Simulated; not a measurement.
ZnCu2SnSe4, pressure series

The reference is ZnCu₂SnSe₄ (space group I-4, No. 82; a = 5.764 Å, c = 11.526 Å).

Cell and atoms are relaxed at each pressure.

The values are results of PBE, no spin-orbit coupling, not measurements.

Notes on the quantities. enthalpy: H = E + PV relative to the base's energy.

```csv
change,enthalpy,shortest interatomic distance
base,–,243.3 pm
pressure 3 GPa,+0.44 eV/atom,239.3 pm
pressure 7 GPa,+0.99 eV/atom,235.1 pm
pressure 15 GPa,+2.03 eV/atom,229.0 pm
```

Load acts through the strain it causes; cell and atoms are relaxed under it. Stability against distortions was not tested. Competing high-pressure phases were not computed. All final runs are without spin polarisation.
